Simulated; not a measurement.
Reference: TlBr (Pm-3m), PBEsol+D3BJ with spin-orbit coupling, rigid bands (plane waves, PAW); axes and stresses refer to this cell.

```xyz
2
Lattice="3.8423 0.0000 0.0000 0.0000 3.8423 0.0000 0.0000 0.0000 3.8423" Properties=species:S:1:pos:R:3 pbc="T T T"
Tl     0.0000     0.0000     0.0000
Br     1.9212     1.9212     1.9212
```

* **Seebeck coefficient, n-type 1e19 cm⁻³**: -142 μV/K
* **hole conductivity mass**: 0.29 mₑ
* **electron conductivity mass**: 0.27 mₑ

Task: After one change the values are Seebeck coefficient, n-type 1e19 cm⁻³ -144 μV/K; hole conductivity mass 0.32 mₑ; electron conductivity mass 0.28 mₑ. Name the change that produced these shifts.
(A) uniaxial stress along [110] of 1 GPa (compression positive)
(B) uniaxial stress zz = 2 GPa (compression positive)
(C) biaxial stress xx = yy = -1 GPa (compression positive)

Result: C, biaxial stress xx = yy = -1 GPa (compression positive)

Masses are for dilute carriers at 300 K, harmonic means over directions unless an axis is named. Seebeck coefficients are for the stated density at 300 K, with one relaxation time for all states and whether or not that doping can be reached. Stresses and pressures are the targets of the relaxation.  The structure type is held under load, also where the real crystal would transform.

PBEsol with a dispersion correction tends to overbind, so the cell can be several per cent short, in bad cases over ten, which usually narrows a gap: TlBr (Pm-3m).
